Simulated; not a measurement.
**Rutile ZnF2, enthalpy of formation**

Reference value: -2.64 eV/atom (measured, 298 K, not corrected to a static lattice; as tabulated in Zhang et al. (2018), doi:10.1038/s41524-018-0065-z).

Which of these levels comes closest to the reference?
A. HSE06
B. PBE
C. PBEsol
D. r²SCAN

D, r²SCAN

```json
[
 {"level (code)": "PBE", "value (eV/atom)": "-2.292", "difference (eV/atom)": "+0.348"},
 {"level (code)": "PBEsol", "value (eV/atom)": "-2.296", "difference (eV/atom)": "+0.344"},
 {"level (code)": "r²SCAN", "value (eV/atom)": "-2.591", "difference (eV/atom)": "+0.049"},
 {"level (code)": "HSE06", "value (eV/atom)": "-2.501", "difference (eV/atom)": "+0.139"}
]
```

The best agreement in this table is that of r²SCAN (+0.049 eV/atom). Farthest off: PBE (+0.348 eV/atom), PBEsol (+0.344 eV/atom). A second code gives values lower by about 0.08 eV per F atom, so the small miss of r²SCAN, its sign included, is within the spread between codes.

The measured value isn't corrected to a static lattice, so vibrations enter the comparison.  HSE06: hybrids on metals are sensitive to the k mesh and can open a false gap. ZnF2 is taken at each level's own relaxed cell. The program's density-functional and Hartree–Fock values are scalar-relativistic unless marked +SOC, with PAW data made under PBE.

Differences are worked out from the printed values.
